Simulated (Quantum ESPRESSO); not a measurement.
**Convergence series on CoMoP2 (P6_3/mmc, 8 atoms in the cell)**

Space group P6₃/mmc (No. 194); a = b = 3.3004 Å, c = 11.3387 Å, α = β = 90.00°, γ = 120.00°

```csv
atom,site,symmetry,x,y,z
Co,2b,-6m2,0.0000,0.0000,0.2500
Mo,2a,-3m.,0.0000,0.0000,0.0000
P,4f,3m.,0.3333,0.6667,0.1417
```

Level of theory: PBEsol, PSlibrary PAW (PBE) pseudopotentials (plane waves; Quantum ESPRESSO).

The starting cell comes from a database of computed structures (which also holds hypothetical and non-ambient phases and stackings), without a prior relaxation at this level. Spin polarisation is off, so a magnetic state, if there is one, cannot be reached. In the base run, with a pressure of about -9 GPa the cell is away from its equilibrium volume at this level.

Held fixed: ecutwfc = 55 Ry; occupations = smearing; smearing = mp; degauss = 0.019992 Ry; input_dft = pbesol; K_POINTS = automatic 7 7 2 0 0 0; conv_thr = 1e-10 Ry; mixing_beta = 0.3.

ΔF is the free energy per atom less that of the last row (440 Ry).

The series runs over ecutrho = 110 Ry; 165 Ry; 220 Ry; 275 Ry; 330 Ry; 440 Ry.

From which setting on does the energy stay within 2 meV/atom of the last one?

From ecutrho = 165 Ry on; the one before it is off by 3.9 meV/atom.

| ecutrho | ΔF (meV/atom) | pressure (GPa) | largest force (eV/Å) | iterations |
|---|---|---|---|---|
| 110 Ry | -3.9 | -8.21 | 0.071 | 18 |
| 165 Ry | -0.73 | -8.57 | 0.071 | 18 |
| 220 Ry | -0.16 | -8.62 | 0.072 | 16 |
| 275 Ry | -0.05 | -8.62 | 0.072 | 16 |
| 330 Ry | -0.03 | -8.62 | 0.072 | 16 |
| 440 Ry | 0.00 | -8.62 | 0.072 | 16 |
